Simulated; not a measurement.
Consider this model of amorphous IGZO (In6Ga12Zn6O33).

```
CELL_PARAMETERS angstrom
      8.81896    -0.00821    -0.12866
     -0.00821     9.55928     0.23747
     -0.12866     0.23747     8.72683
ATOMIC_POSITIONS crystal
  In 0.56588 0.36435 0.21935
  In 0.27761 0.75616 0.04386
  In 0.01562 0.59543 0.36475
  In 0.41561 0.74864 0.40555
  In 0.01512 0.56722 0.75885
  In 0.18163 0.89189 0.69555
  Ga 0.11887 0.12007 0.98777
  Ga 0.82887 0.31137 0.90654
  Ga 0.69300 0.62108 0.00047
  Ga 0.20087 0.30184 0.25257
  Ga 0.32491 0.44270 0.93217
  Ga 0.55462 0.02464 0.13964
  Ga 0.32307 0.44014 0.53144
  Ga 0.67978 0.46531 0.57539
  Ga 0.49255 0.21129 0.78212
  Ga 0.87125 0.92756 0.97124
  Ga 0.74499 0.80605 0.28517
  Ga 0.07322 0.21346 0.63909
  Zn 0.81660 0.79206 0.59110
  Zn 0.54047 0.91296 0.80565
  Zn 0.10296 0.92485 0.29418
  Zn 0.38405 0.09695 0.45922
  Zn 0.72453 0.15822 0.56450
  Zn 0.88989 0.23670 0.28962
  O  0.02267 0.40396 0.27133
  O  0.19176 0.09473 0.77919
  O  0.53435 0.07614 0.63547
  O  0.47188 0.84133 0.17553
  O  0.16738 0.56609 0.56366
  O  0.84489 0.58154 0.56575
  O  0.08445 0.90984 0.03434
  O  0.63669 0.83731 0.46273
  O  0.97749 0.79978 0.74339
  O  0.74983 0.27473 0.10601
  O  0.09318 0.12558 0.21536
  O  0.48313 0.14996 0.27081
  O  0.36902 0.36476 0.74622
  O  0.67908 0.30979 0.73714
  O  0.21053 0.71579 0.27040
  O  0.92731 0.13346 0.50923
  O  0.50767 0.51404 0.02416
  O  0.51175 0.07750 0.93811
  O  0.71492 0.80570 0.89723
  O  0.82423 0.51404 0.89961
  O  0.23183 0.25261 0.49656
  O  0.49631 0.56358 0.54042
  O  0.18209 0.57938 0.94005
  O  0.35691 0.42815 0.30931
  O  0.27089 0.91983 0.47547
  O  0.00680 0.34327 0.77279
  O  0.90867 0.11461 0.90572
  O  0.69502 0.33531 0.42487
  O  0.75454 0.63214 0.20500
  O  0.94105 0.80733 0.38344
  O  0.76197 0.96628 0.15598
  O  0.25182 0.28101 0.03845
  O  0.36118 0.80237 0.82163
```

Methods: PBE, scalar-relativistic without spin-orbit coupling; r2SCAN, scalar-relativistic without spin-orbit coupling. Neutral PBE cell, which sets geometry, pressure and energy: sampling: a 2×2×2 Γ-centred mesh; Fermi-Dirac width 0.02 eV; no spin polarisation.

Preparation: random packing, a CHGNet melt and quench, and a DFT relaxation. O atoms were pushed apart under 1.9 Å during the dynamics, to hinder bonds among them. The hot cell started wider than the set density and was brought back towards it in steps. It is the lowest in DFT energy of 2 quenches. It is a model cell: composition and starting density were chosen by hand, and all elements were melted together. No dispersion term was used. Its density started from a set value of 5.78 and ended at 5.53 g/cm³. The quench (nominally 84 K/ps over its main leg) was far faster than any real one, so the model tends to hold more defects than a real film. One small periodic cell is one sample of the glass; other quenches scatter about these values. Volume and shape were free in the relaxation.

Problem. Give the pressure, the energy against reference phases and the spacing of the highest filled and lowest empty levels.

Solution. 
The pressure on a 2×2×2 Γ-centred mesh is 0.13 GPa and the largest force and stress component on that mesh (the relaxation ran on the zone centre alone) is 0.10 eV/Å and 0.3 GPa. The energy relative to spinel ZnGa2O4 + bixbyite In2O3 (lowest mix at this level among the phases computed, not always the ambient ones) is 0.163 eV/atom, the level gap on a 2×2×2 Γ-centred mesh (PBE) is 1.15 eV and the level gap at the zone centre (PBE) comes out as 1.12 eV. The level gap at the zone centre (r2SCAN) is 1.60 eV and the distance between the nearest levels spread over more than a fifth of the atoms or a third of the atoms of their main element (six at least) (PBE, zone centre) comes out as 1.23 eV.

Problem. At PBE and the zone centre, how localised are the states just below and above the Fermi level (participation number: the atoms over which a state spreads)?

Solution. The highest filled state is spread over 3.9 atoms' worth, largest on O34, with weights by element (charge in smoothed Voronoi cells) O 0.91, Zn 0.04, Ga 0.02. The lowest empty state is spread over 51.1 atoms' worth, largest on In4, with weights by element (charge in smoothed Voronoi cells) O 0.51, Ga 0.20, In 0.16.

At PBE the levels at the filled edge of the gap are localised (band-tail or defect states).

Cut-offs for bonds: In-In 3.12 Å, In-Ga 2.90 Å, In-Zn 2.90 Å, In-O 2.50 Å, Ga-Ga 2.68 Å, Ga-Zn 2.68 Å, Ga-O 2.30 Å, Zn-Zn 2.68 Å, Zn-O 2.50 Å, O-O 1.58 Å. Two cations that share two anions don't count as bonded, nor two that share one unless they lie closer than In-In 3.04 Å, In-Ga 2.82 Å, In-Zn 2.82 Å, Ga-Ga 2.61 Å, Ga-Zn 2.61 Å, Zn-Zn 2.61 Å.

Added carriers, by PBE, scalar-relativistic without spin-orbit coupling run with an electronic-structure code on the zone centre alone. Charged cells keep the cell fixed and stand in a uniform background, with no image correction, at a width of 0.01 eV; where the count is odd the moment is locked at 1 μB, unless the neutral cell bore moments. Each starts from the undistorted neutral geometry alone. PBE's self-interaction favours spread-out carriers, so it can miss traps that a hybrid finds.

Problem. What happens at PBE when the cell takes an extra electron and the atoms relax?

Solution. Relaxation lowers the charged cell by 0.02 eV. The largest moves are Ga16 0.13 Å, O33 0.12 Å, O55 0.08 Å, O53 0.07 Å. The level that holds the added charge spreads over 51.1 atoms' worth, most on In4 (weight 0.04): a carrier spread over the cell. No bond crosses its cut-off with a change of over 0.15 Å (metal-metal contacts aside). Made neutral again at that geometry, the cell lies +0.02 eV from the neutral start.

Problem. What happens at PBE when the cell takes a hole and the atoms relax?

Solution. Relaxation lowers the charged cell by 0.08 eV. The largest moves are O34 0.09 Å, Zn24 0.06 Å, O25 0.06 Å, Ga8 0.05 Å. The level that was emptied spreads over 9.9 atoms' worth, most on O34 (weight 0.26): a partly localised carrier. No bond crosses its cut-off with a change of over 0.15 Å (metal-metal contacts aside). Made neutral again at that geometry, the cell lies +0.12 eV from the neutral start.
